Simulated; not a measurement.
Base system: LaCoO3 (orthorhombic Imma perovskite cell of 10 atoms, not the rhombohedral structure of the real crystal; started ferromagnetic).

All numbers come from DFT with PBEsol, PAW potentials and a 420 eV plane-wave cutoff, without spin-orbit coupling.

Before the change:

The largest site moment is 1.0 μB, the magnetic state comes out as ferromagnetic and the shortest interatomic distance comes out as 1.915 Å.

The change: a hydrostatic pressure of 7.5 GPa.

Q: How does this affect the largest site moment, magnetic state and shortest interatomic distance?

A: The largest site moment drops by 0.2 μB, from 1.0 μB to 0.8 μB; the magnetic state remains ferromagnetic; the shortest interatomic distance shrinks by 0.031 Å, from 1.915 Å to 1.884 Å.

The k-mesh was thinned below the usual density for a cell of low symmetry. Relaxations keep the symmetry of their start, so a distortion to a lower symmetry or another phase is not found. No Hubbard U is applied, and both runs are ferromagnetic metals, with no other magnetic state compared. Real LaCoO3 is at low temperature a non-magnetic insulator with low-spin Co³⁺, so the moments here belong to this calculated state.
